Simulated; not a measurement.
# A computed series for hypothetical cubic perovskite TlCdI3: alloy series

The reference is TlCdI₃ in the cubic perovskite structure (space group Pm-3m, No. 221; a = 5.793 Å; a hypothetical phase, not in the database extracts checked).

The other end (x = 1) is TlZnI3 in the cubic perovskite structure (space group Pm-3m, No. 221; a hypothetical phase, not in the database extracts checked): 34.08 Å³/atom, gap zero; this end may not be an ambient phase.

Zn replaces a fraction x of Cd; each row is one arrangement (x, atoms in the cell, starting space group or random), fully relaxed.

The values are results of PBEsol/PAW, spin-orbit coupling left out, not measurements.

Notes on the quantities. deviation of the volume from the linear: Vegard-type) interpolation.

| variant | shortest interatomic distance | deviation of the volume from the linear | density |
|---|---|---|---|
| base | 2.897 Å | – | 5.96 g/cm³ |
| x(Zn) = 0.5, 10 atoms, P4/mmm (arrangement A: Zn and Cd alternate along two axes, like atoms in columns along the third) | 2.754 Å | -0.1 % | 6.14 g/cm³ |
| x(Zn) = 0.5, 10 atoms, P4/mmm (arrangement B: whole layers of Zn and Cd alternate along one axis) | 2.693 Å | +1.2 % | 6.06 g/cm³ |
| x(Zn) = 0.5, 10 atoms, Fm-3m (Zn and Cd alternate along all three axes) | (withheld) | -0.2 % | 6.15 g/cm³ |

Question: Estimate the withheld entry from the trend.

Answer: 
- x(Zn) = 0.5, 10 atoms, Fm-3m, shortest interatomic distance: 2.770 Å

These are small ordered cells, not random alloys; other orderings at the same x differ. Spin-orbit coupling, missing from the scalar runs, can matter with I and Tl. Stability against distortions was not tested. All final runs are without spin polarisation. Many cubic perovskites are stable only at high temperature; tilts and polar distortions were not tested. The zero or small gap of Tl2ZnCdI6, TlCdI3 and TlZnI3 can change with the level of theory.
